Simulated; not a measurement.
# Bi: response to strain

Consider Bi (space group R-3m, No. 166; a = 4.473 Å, c = 11.266 Å (hexagonal axes); relaxed with 0.1 eV smearing). Axes: x lies along a and z along c of the hexagonal cell.

Strains are applied to the cell and any free atomic positions relax; under biaxial strain the out-of-plane vector relaxes too, and under uniaxial strain the other cell strains are held at zero.

Method: PBEsol-D3(BJ)/PAW, spin-orbit coupling left out, earlier PAW set.

Notes on the quantities. pressure: mean of the normal stresses, compression positive; energy relative to the base: free energy F.

| case | space group | pressure | energy relative to the base | shortest interatomic distance |
|---|---|---|---|---|
| base | R-3m (No. 166) | 0.0 GPa | 0 meV/atom | 3.068 Å |
| biaxial strain −4.80 %, plane normal [001], relaxed out of plane | R-3m (No. 166) | 1.1 GPa | +21 meV/atom | 3.075 Å |
| biaxial strain −3.28 %, plane normal [001], relaxed out of plane | R-3m (No. 166) | 1.0 GPa | +12 meV/atom | 3.059 Å |
| biaxial strain +3.97 %, plane normal [001], relaxed out of plane | R-3m (No. 166) | -0.6 GPa | +15 meV/atom | 3.188 Å |
| isotropic strain +4.80 % | R-3m (No. 166) | -4.8 GPa | +84 meV/atom | 3.129 Å |
| uniaxial strain ε_xx = −2.77 % | C2/m (No. 12) | (withheld) | (withheld) | (withheld) |
| uniaxial strain ε_yy = +1.99 % | C2/m (No. 12) | -1.0 GPa | +3.1 meV/atom | 3.064 Å |
| uniaxial strain ε_zz = +2.54 % | R-3m (No. 166) | -1.0 GPa | +3.4 meV/atom | 3.069 Å |

At biaxial strain +3.97 % the A7 distortion is lost: each atom has six equal neighbours at 3.188 Å, instead of three short and three long ones. That row is thus another structure, though its space group is still R-3m.

### Question
Fill in the withheld entries from the trend.

### Answer

- uniaxial strain ε_xx = −2.77 %, pressure: 1.5 GPa
- uniaxial strain ε_xx = −2.77 %, energy relative to the base: +6.3 meV/atom
- uniaxial strain ε_xx = −2.77 %, shortest interatomic distance: 3.035 Å

Whether these cells are dynamically stable was not tested.
